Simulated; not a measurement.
Start of a relaxation of rutile IrO2 (0 0 1) on zinc-blende CdTe (0 0 1) (film strained to the substrate, started from cuts of the bulks and a machine-learned relaxation; slabs Cd4Te4 and Ir6O12, which can lie off the formulas), prepared with a machine-learned potential:

```yaml
crystal:
  lattice:
    - [4.68105, 0.00000, -0.01156]
    - [0.00000, 4.68105, -0.02192]
    - [1.89344, 1.44208, 23.35496]
  atoms:
    - { symbol: Cd, position: [0.88256, 0.90573, 0.25934] }
    - { symbol: Cd, position: [0.42985, 0.45122, 0.11665] }
    - { symbol: Cd, position: [0.72728, 0.85655, 0.54641] }
    - { symbol: Cd, position: [0.31910, 0.36578, 0.40381] }
    - { symbol: Te, position: [0.89875, 0.42542, 0.19014] }
    - { symbol: Te, position: [0.38792, 0.95821, 0.04965] }
    - { symbol: Te, position: [0.79061, 0.38464, 0.47486] }
    - { symbol: Te, position: [0.35210, 0.88680, 0.33288] }
    - { symbol: Ir, position: [0.39072, 0.93292, 0.68202] }
    - { symbol: Ir, position: [0.92081, 0.45148, 0.62311] }
    - { symbol: O, position: [0.68984, 0.62790, 0.68774] }
    - { symbol: O, position: [0.21213, 0.74976, 0.61928] }
    - { symbol: O, position: [0.62506, 0.15396, 0.61908] }
    - { symbol: O, position: [0.08753, 0.23264, 0.68768] }
    - { symbol: Ir, position: [0.33907, 0.89445, 0.81653] }
    - { symbol: Ir, position: [0.86350, 0.41258, 0.75259] }
    - { symbol: O, position: [0.64390, 0.58712, 0.81845] }
    - { symbol: O, position: [0.17071, 0.72079, 0.75029] }
    - { symbol: O, position: [0.55881, 0.10679, 0.75043] }
    - { symbol: O, position: [0.03299, 0.20056, 0.81845] }
    - { symbol: Ir, position: [0.29020, 0.85873, 0.94699] }
    - { symbol: Ir, position: [0.81163, 0.37413, 0.88741] }
    - { symbol: O, position: [0.57925, 0.56249, 0.94697] }
    - { symbol: O, position: [0.11519, 0.67924, 0.88117] }
    - { symbol: O, position: [0.51234, 0.07217, 0.88134] }
    - { symbol: O, position: [0.99723, 0.15122, 0.94695] }
```

Level of theory: PBE (plane waves to 420 eV, PAW). Spin–orbit coupling is left out; the runs are not spin-polarised. Its k-point mesh 7×7×1, Fermi–Dirac width 0.05 eV.

Held fixed: cell quantities a, b, gamma; free forces relaxed under 0.04 eV/Å.

Problem. What does it relax into, and how much energy is released?

Solution. The energy falls by 1.181 eV, and the end has space group P1.

```yaml
crystal:
  lattice:
    - [4.67570, -0.00085, -0.22397]
    - [0.00016, 4.68107, -0.01561]
    - [0.82777, 1.46709, 21.95678]
  atoms:
    - { symbol: Cd, position: [0.96447, 0.94141, 0.26802] }
    - { symbol: Cd, position: [0.39415, 0.50262, 0.11392] }
    - { symbol: Cd, position: [0.45652, 0.82025, 0.53184] }
    - { symbol: Cd, position: [0.50155, 0.41432, 0.42058] }
    - { symbol: Te, position: [0.92395, 0.46406, 0.19485] }
    - { symbol: Te, position: [0.59692, 0.02086, 0.05325] }
    - { symbol: Te, position: [0.98967, 0.27161, 0.49985] }
    - { symbol: Te, position: [0.46632, 0.93066, 0.34608] }
    - { symbol: Ir, position: [0.31411, 0.93254, 0.67405] }
    - { symbol: Ir, position: [0.80706, 0.45779, 0.60390] }
    - { symbol: O, position: [0.62134, 0.62425, 0.67733] }
    - { symbol: O, position: [0.11086, 0.74594, 0.60675] }
    - { symbol: O, position: [0.51637, 0.15391, 0.60636] }
    - { symbol: O, position: [0.01879, 0.22846, 0.67809] }
    - { symbol: Ir, position: [0.32472, 0.88321, 0.81553] }
    - { symbol: Ir, position: [0.82354, 0.40477, 0.74728] }
    - { symbol: O, position: [0.63173, 0.57800, 0.81757] }
    - { symbol: O, position: [0.12701, 0.71071, 0.74561] }
    - { symbol: O, position: [0.51834, 0.10118, 0.74583] }
    - { symbol: O, position: [0.02207, 0.18897, 0.81774] }
    - { symbol: Ir, position: [0.34601, 0.85594, 0.95569] }
    - { symbol: Ir, position: [0.83244, 0.36444, 0.89065] }
    - { symbol: O, position: [0.62032, 0.54734, 0.95432] }
    - { symbol: O, position: [0.13165, 0.66671, 0.88502] }
    - { symbol: O, position: [0.52851, 0.06147, 0.88547] }
    - { symbol: O, position: [0.04065, 0.13183, 0.95462] }
```
